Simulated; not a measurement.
Antifluorite Rb₂S

All values below come from PBE (plane waves, PAW).

Run with plane-wave cutoff 520 eV, 8×8×8 k mesh, Fermi–Dirac smearing 0.01 eV, scalar-relativistic PAW data made under PBE.

Cell (relaxed at this level):

```xyz
3
Lattice="0.0000 3.9165 3.9165 3.9165 0.0000 3.9165 3.9165 3.9165 0.0000" Properties=species:S:1:pos:R:3 pbc="T T T"
Rb     1.9583     1.9583     1.9583
Rb     5.8748     5.8748     5.8748
S      0.0000     0.0000     0.0000
```

For antifluorite Rb₂S, the bulk modulus B0 is 15.7 GPa, the band gap is 1.96 eV and the smallest direct gap on the k points sampled comes out as 2.31 eV. The pressure derivative B′ of the bulk modulus is 4.4.

Note: the volume lies 7 % above that of the published cell.

Spin–orbit coupling is not included.

The computed numbers hold no vibrational or temperature effects.
